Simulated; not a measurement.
The starting structures come from a database of crystals and need not be the phases stable at ambient conditions.

Evanescent states of KAs4BrO6 (P6/mmm, not sure to be the ambient phase, 12 atoms a cell, 18.0 Å³ an atom, -2 GPa at this level) along the normal of (111)

Method: r2SCAN (plane waves, PAW).

No gap correction and no spin-orbit coupling; mid-gap values are interpolated between computed energies.

Energies count from the valence-band top; κ is the least over a 4×4 mesh across the current.

```json
[
 {"E (eV)": "0.09", "κ (1/Å)": "0.128", "where": "off Γ"},
 {"E (eV)": "0.26", "κ (1/Å)": "0.209", "where": "off Γ"},
 {"E (eV)": "0.42", "κ (1/Å)": "0.256", "where": "off Γ"},
 {"E (eV)": "0.59", "κ (1/Å)": "0.290", "where": "off Γ"},
 {"E (eV)": "0.77", "κ (1/Å)": "0.312", "where": "off Γ"},
 {"E (eV)": "0.94", "κ (1/Å)": "?", "where": "off Γ"},
 {"E (eV)": "1.10", "κ (1/Å)": "?", "where": "Γ"},
 {"E (eV)": "1.27", "κ (1/Å)": "?", "where": "Γ"},
 {"E (eV)": "1.45", "κ (1/Å)": "?", "where": "Γ"},
 {"E (eV)": "1.61", "κ (1/Å)": "?", "where": "Γ"},
 {"E (eV)": "1.78", "κ (1/Å)": "?", "where": "Γ"},
 {"E (eV)": "1.96", "κ (1/Å)": "?", "where": "Γ"},
 {"E (eV)": "2.12", "κ (1/Å)": "?", "where": "Γ"},
 {"E (eV)": "2.29", "κ (1/Å)": "?", "where": "Γ"},
 {"E (eV)": "2.46", "κ (1/Å)": "?", "where": "Γ"},
 {"E (eV)": "2.63", "κ (1/Å)": "?", "where": "Γ"},
 {"E (eV)": "2.81", "κ (1/Å)": "0.225", "where": "Γ"},
 {"E (eV)": "2.98", "κ (1/Å)": "0.203", "where": "Γ"},
 {"E (eV)": "3.15", "κ (1/Å)": "0.176", "where": "Γ"},
 {"E (eV)": "3.31", "κ (1/Å)": "0.141", "where": "Γ"},
 {"E (eV)": "3.48", "κ (1/Å)": "0.089", "where": "Γ"}
]
```

Task: What belongs in the gaps?

Result: 
- 0.94, κ (1/Å): 0.328
- 1.10, κ (1/Å): 0.328
- 1.27, κ (1/Å): 0.324
- 1.45, κ (1/Å): 0.319
- 1.61, κ (1/Å): 0.313
- 1.78, κ (1/Å): 0.305
- 1.96, κ (1/Å): 0.296
- 2.12, κ (1/Å): 0.286
- 2.29, κ (1/Å): 0.274
- 2.46, κ (1/Å): 0.260
- 2.63, κ (1/Å): 0.244
